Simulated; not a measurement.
Starting geometry of a relaxation of a model of amorphous Zr₂₀O₄₅P₂, as a machine-learned potential (CHGNet) left it. It is a model cell: composition and starting density were chosen by hand, and all elements were melted together.

```
Zr20O45P2
1.0
    9.55391     0.00000     0.00000
    0.00000     9.55391     0.00000
    0.00000     0.00000     9.55391
Zr O P
20 45 2
Direct
  0.01902   0.65828   0.30592
  0.30895   0.22180   0.85945
  0.99202   0.16755   0.61110
  0.26488   0.57284   0.98271
  0.52692   0.47026   0.64627
  0.51231   0.09045   0.10714
  0.12940   0.57978   0.63999
  0.97687   0.37413   0.87814
  0.05284   0.23065   0.26768
  0.22026   0.90380   0.09235
  0.85734   0.06424   0.04359
  0.72845   0.07645   0.37854
  0.75474   0.74855   0.59260
  0.50966   0.79854   0.87409
  0.38355   0.19335   0.47127
  0.65806   0.14601   0.72588
  0.75260   0.40919   0.35711
  0.62505   0.76283   0.22017
  0.62241   0.42479   0.02491
  0.90242   0.71759   0.96863
  0.68978   0.26923   0.20076
  0.12383   0.68971   0.10964
  0.79440   0.03762   0.58832
  0.34822   0.03956   0.95712
  0.17186   0.83753   0.33855
  0.63217   0.37310   0.79846
  0.42530   0.42250   0.43013
  0.84483   0.77974   0.77555
  0.94932   0.67318   0.51199
  0.48190   0.57521   0.96584
  0.95942   0.45285   0.28293
  0.83022   0.50093   0.96847
  0.50399   0.10472   0.32254
  0.20829   0.77906   0.60017
  0.44330   0.67316   0.34745
  0.45530   0.28655   0.02445
  0.65470   0.54116   0.20987
  0.06035   0.98138   0.52534
  0.56825   0.67639   0.70290
  0.00777   0.91848   0.99666
  0.06450   0.59741   0.84930
  0.43218   0.23027   0.68206
  0.68342   0.76871   0.00019
  0.96530   0.24556   0.05916
  0.01334   0.39532   0.66053
  0.85733   0.73623   0.19884
  0.66543   0.11348   0.94864
  0.88814   0.24473   0.42815
  0.63087   0.25824   0.51105
  0.18390   0.37371   0.95057
  0.44732   0.86902   0.12767
  0.17600   0.24132   0.44897
  0.32443   0.98859   0.50266
  0.68246   0.85566   0.41479
  0.29584   0.77530   0.91226
  0.55986   0.95849   0.74695
  0.31773   0.50649   0.71784
  0.20650   0.56088   0.41886
  0.69364   0.98062   0.17517
  0.20320   0.09519   0.18679
  0.13957   0.15717   0.76415
  0.91932   0.06222   0.25616
  0.86723   0.19728   0.79522
  0.69589   0.54279   0.51804
  0.31761   0.49253   0.19349
  0.19302   0.89664   0.49180
  0.35133   0.54298   0.34204
```

Method: PBE, scalar-relativistic without spin-orbit coupling (plane waves to 420 eV, PAW). Sampling: the zone centre alone; Fermi-Dirac width 0.02 eV; no spin polarisation. The cell may change its shape at fixed volume.

Neighbours within Zr-Zr 3.41 Å, Zr-O 2.74 Å, Zr-P 2.88 Å, O-O 1.58 Å, O-P 2.08 Å, P-P 2.50 Å count as bonded. Two cations that share two anions don't count as bonded, nor two that share one unless they lie closer than Zr-Zr 3.32 Å, Zr-P 2.80 Å, P-P 2.29 Å.

Problem. What does the relaxation do?

Solution. The energy falls by 6 meV/atom in 10 steps, and the largest force component goes from 0.52 to 0.008 eV/Å. The calculation finished and met its thresholds. Stress components of up to 1.6 GPa stay. Mean coordination at one set of cut-offs (metal atoms count anions alone where O, N, F or Cl are present): Zr 6.40 to 6.30, O 3.02 to 2.98, P 4.00 to 4.00.

Problem. How do the atoms move (Å, apart from the cell's own change and a common shift)?

Solution. 
```
atom     dx     dy     dz
----  -----  -----  -----
O51   -0.05   0.06   0.16
O61   -0.08   0.12   0.09
O63   -0.05   0.13  -0.08
Zr13   0.01  -0.13  -0.07
O22    0.11   0.04   0.06
Zr14   0.03  -0.05  -0.11
O28   -0.02  -0.10  -0.06
O52    0.04   0.01  -0.11
O40   -0.09  -0.05   0.01
O38    0.00   0.08   0.07
O60   -0.05  -0.01  -0.09
O25   -0.09   0.05   0.03
O65   -0.05  -0.08   0.05
O23    0.02   0.09   0.01
O33    0.03   0.09   0.01
O26   -0.08  -0.02   0.03
O45    0.06   0.07  -0.01
Zr20  -0.06  -0.03  -0.05
O49   -0.03  -0.06   0.05
O57    0.03   0.04  -0.06
Zr3   -0.02   0.08   0.01
O39    0.03  -0.07  -0.01
O21    0.05   0.05  -0.02
O55    0.07  -0.01   0.03
O42   -0.06  -0.04   0.02
Zr17   0.02   0.01  -0.07
O31    0.00   0.02  -0.07
O54    0.06  -0.04   0.01
O32   -0.02  -0.03  -0.06
O35    0.00  -0.06  -0.04
O41    0.03  -0.01   0.06
O64    0.00  -0.05  -0.04
Zr2   -0.02  -0.02   0.06
O50    0.05   0.04   0.02
O43   -0.04   0.05  -0.01
Zr4    0.02   0.01   0.06
Zr7    0.02   0.04   0.04
O46    0.00  -0.06  -0.02
O44    0.01  -0.03  -0.05
Zr11   0.00  -0.01   0.06
O59   -0.01  -0.01   0.06
P66   -0.04   0.04   0.01
O30   -0.01  -0.02   0.05
Zr8    0.05   0.00  -0.02
O36    0.00  -0.05   0.02
O29    0.02  -0.02  -0.04
O53   -0.01   0.01  -0.05
O56    0.05  -0.01  -0.02
Zr9    0.00   0.01  -0.05
P67   -0.01  -0.05   0.02
O47    0.03  -0.04   0.03
O34   -0.01   0.04   0.02
O37    0.00   0.02  -0.04
Zr12   0.02   0.03   0.04
O58    0.00   0.01   0.04
O27    0.02  -0.03   0.02
Zr5   -0.01  -0.04  -0.01
O48    0.01   0.03  -0.03
Zr19   0.00  -0.03   0.02
Zr1    0.02  -0.01  -0.03
O24    0.03  -0.02   0.00
O62    0.00   0.03   0.01
Zr15   0.00  -0.01   0.02
Zr18  -0.02   0.01   0.02
Zr6   -0.01  -0.02   0.02
Zr10   0.02   0.01   0.01
Zr16   0.00   0.00   0.01
```
